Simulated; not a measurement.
Take CsSnI3 in the cubic perovskite structure (space group Pm-3m, No. 221; a = 6.130 Å) as the base.

Now apply this change: Re takes the place of Sn on all its sites, then cell and atoms are relaxed.

Levels (PAW, earlier PAW set): PBEsol (420 eV, no spin-orbit coupling); r2SCAN (500 eV, scalar-relativistic without spin-orbit coupling).

The geometry is relaxed with PBEsol.

```
Quantity                           Result
--------------------------  -------------
PBEsol magnetic state       ferromagnetic
PBEsol largest site moment        2.07 μB
PBEsol pressure                   0.0 GPa
```

### Question
What does r2SCAN give at this geometry for the magnetic state, largest site moment and pressure?

### Answer
The magnetic state is still ferromagnetic; the largest site moment increases by 0.37 μB, from 2.07 μB to 2.44 μB; the pressure goes from zero to 2.6 GPa.

Other magnetic orders, which the real material may have, were not ruled out. Single points use the geometry relaxed with PBEsol. Their cutoffs differ, which shifts pressures a little. Stability against distortions was not tested. As relaxed here, CsReI3 is a hypothetical phase, not in the database extracts checked. Many cubic perovskites are stable only at high temperature; tilts and polar distortions were not tested.
